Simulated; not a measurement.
Starting structure for the (20-23) surface of hcp Ti in its 1x1 cell, outermost plane spacing 0.16 Å in the ideal cut.

```yaml
crystal:
  lattice:
    - [2.93864, 0.00000, 0.00000]
    - [-1.46932, 12.03483, 0.00000]
    - [0.00000, 0.00000, 26.50000]
  atoms:
    - { symbol: Ti, position: [0.79853, 0.59705, 0.31132] }
    - { symbol: Ti, position: [0.91794, 0.83587, 0.31750] }
    - { symbol: Ti, position: [0.51499, 0.02998, 0.34843] }
    - { symbol: Ti, position: [0.63440, 0.26880, 0.35462] }
    - { symbol: Ti, position: [0.23145, 0.46290, 0.38555] }
    - { symbol: Ti, position: [0.35086, 0.70172, 0.39174] }
    - { symbol: Ti, position: [0.94791, 0.89582, 0.42267] }
    - { symbol: Ti, position: [0.06732, 0.13465, 0.42886] }
    - { symbol: Ti, position: [0.66437, 0.32875, 0.45979] }
    - { symbol: Ti, position: [0.78379, 0.56757, 0.46598] }
    - { symbol: Ti, position: [0.38084, 0.76167, 0.49691] }
    - { symbol: Ti, position: [0.50025, 0.00049, 0.50309] }
    - { symbol: Ti, position: [0.09730, 0.19460, 0.53402] }
    - { symbol: Ti, position: [0.21671, 0.43342, 0.54021] }
    - { symbol: Ti, position: [0.81376, 0.62752, 0.57114] }
    - { symbol: Ti, position: [0.93317, 0.86634, 0.57733] }
    - { symbol: Ti, position: [0.53022, 0.06045, 0.60826] }
    - { symbol: Ti, position: [0.64963, 0.29927, 0.61445] }
    - { symbol: Ti, position: [0.24669, 0.49337, 0.64538] }
    - { symbol: Ti, position: [0.36610, 0.73219, 0.65157] }
    - { symbol: Ti, position: [0.96315, 0.92630, 0.68250] }
    - { symbol: Ti, position: [0.08256, 0.16512, 0.68868] }
```

Level of theory: PBE (plane waves to 420 eV, PAW).

Set-up: 22 atoms, 10.0 Å thick at the start (thin: gaps and levels are the slab's own); mesh 13x3x1; 0.1 eV smearing; dipole correction on; all atoms relaxed; held to the part of the start's symmetry that mesh and held atoms allow; no spin, no spin-orbit, no U.

Which atoms move most when this structure relaxes, how far, and what energy is gained?

the energy falls by 0.54 eV. Moves over a fifth of the largest (Å, atoms counted from 1):

```csv
atom,Δx,Δy,Δz
Ti1,0.00,-0.37,0.30
Ti22,0.00,0.37,-0.30
Ti2,0.00,-0.25,0.11
Ti21,0.00,0.25,-0.11
Ti5,0.00,-0.08,0.19
Ti18,0.00,0.08,-0.19
Ti8,0.00,0.05,-0.16
Ti15,0.00,-0.05,0.16
Ti3,0.00,-0.16,0.03
Ti20,0.00,0.16,-0.03
```

Path of the relaxation:

```json
[
 {"step": "1", "E − E_final (eV)": "0.538", "largest force component (eV/Å)": "0.801"},
 {"step": "2", "E − E_final (eV)": "0.162", "largest force component (eV/Å)": "0.330"},
 {"step": "3", "E − E_final (eV)": "0.045", "largest force component (eV/Å)": "0.167"},
 {"step": "4", "E − E_final (eV)": "0.021", "largest force component (eV/Å)": "0.204"},
 {"step": "5", "E − E_final (eV)": "0.001", "largest force component (eV/Å)": "0.034"},
 {"step": "6", "E − E_final (eV)": "0.000", "largest force component (eV/Å)": "0.009"}
]
```
